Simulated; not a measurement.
CsCl-type AuZn (cubic form, which distorts at low temperature), treated with PBEsol (PAW).

Total energies, extrapolated to zero smearing (they compare only within this program, potentials and cutoff):

```json
[
 {"system": "CsCl-type AuZn (cubic form, which distorts at low temperature), relaxed", "energy (eV/atom)": "-8144.2285"},
 {"system": "hcp Zn", "energy (eV/atom)": "-3280.9072"},
 {"system": "fcc Au", "energy (eV/atom)": "-13007.1011"}
]
```

Task: Work out the formation enthalpy per atom.

Result: ΔH_f ≈ ΔE = -8144.2285 − [1 × (-3280.9072) + 1 × (-13007.1011)]/2 = -0.224 eV/atom (0 K, no vibrations). The reference value is -0.235 ± 0.04 eV/atom (measured, temperature not stated, not corrected to a static lattice; as tabulated in Nepal et al. (2020), arXiv:2007.11150), a difference of +0.011 eV/atom.

Spin–orbit coupling, which matters for such heavy atoms, is left out.

The PAW data were made under PBE.

Note: symmetry holds this phase in the static calculation, where it need not be a minimum.
